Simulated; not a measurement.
InP under a change: holes 7.0×10^21 cm⁻³

Start from InP in the zinc blende structure (space group F-43m, No. 216; a = 5.960 Å).

The change: hole doping at 7.0×10^21 cm⁻³ (0.370 per cell), with a uniform compensating background at fixed cell and a 300 K Fermi–Dirac width.

Method: PBE, no spin-orbit coupling. Settings: 22×22×22 k-points, 0.0259 eV Fermi–Dirac smearing.

The gap between the host's bands increases by 0.14 eV, from 0.44 eV to 0.58 eV and the gap character stays direct at Γ. The valley order stays Γ, L, X, while the valley energies (the lowest conduction-band minima on the path, energy above the VBM, named in the base's zone) change from Γ 0.44 eV; L along ⟨111⟩ 1.38 eV; X along ⟨100⟩ 1.85 eV to Γ 0.58 eV; L along ⟨111⟩ 1.57 eV; X along ⟨100⟩ 2.18 eV and the Fermi level relative to the doped band's edge (positive inside the band; to 0.05 eV) is +0.70 eV.

Cost of the whole job for the changed cell (relaxation, final SCF and bands): around 50 core-seconds (rough).

Carriers are added with a uniform compensating background; total energy and stress of such cells depend on the potential's zero and are not compared. Semilocal Kohn–Sham gaps tend to fall short of experiment. Relaxations can't break the symmetry they start with, and stability was not tested.
